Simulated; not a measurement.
Consider the following.

```yaml
crystal:
  lattice:
    - [-0.10456, 2.37744, 2.37744]
    - [2.37744, -0.10456, 2.37744]
    - [2.37744, 2.37744, -0.10456]
  atoms:
    - { symbol: Ca, position: [0.00000, 0.00000, 0.00000] }
    - { symbol: O, position: [0.50000, 0.50000, 0.50000] }
```

Method: r2SCAN, rigid bands (plane waves, PAW, scalar-relativistic). Condition of this run: biaxial stress in (111) of -8.8 GPa (compression positive) (the target of the relaxation). Cell: cell and atoms relaxed with PBEsol, then loaded as said.

Task: Predict the hole conductivity mass (n e² τ/σ) at 300 K, with σ averaged over directions.

Result: 1.29 mₑ. This is an average: under this stress holes are lighter along [111] than in the (111) plane.

Task: What conductivity effective mass do dilute electrons have at 300 K, again with σ averaged over directions?

Result: 0.59 mₑ.

Task: And the band gap?

Result: 4.04 eV at this level; semilocal functionals usually fall short of the measured gap.

Rigid bands, one relaxation time for all states, no polarons. Spin-orbit coupling is left out; where it splits the top of the valence band it changes the hole mass and lowers the gap by about a third of the splitting. Geometry: cell and atoms relaxed with PBEsol.
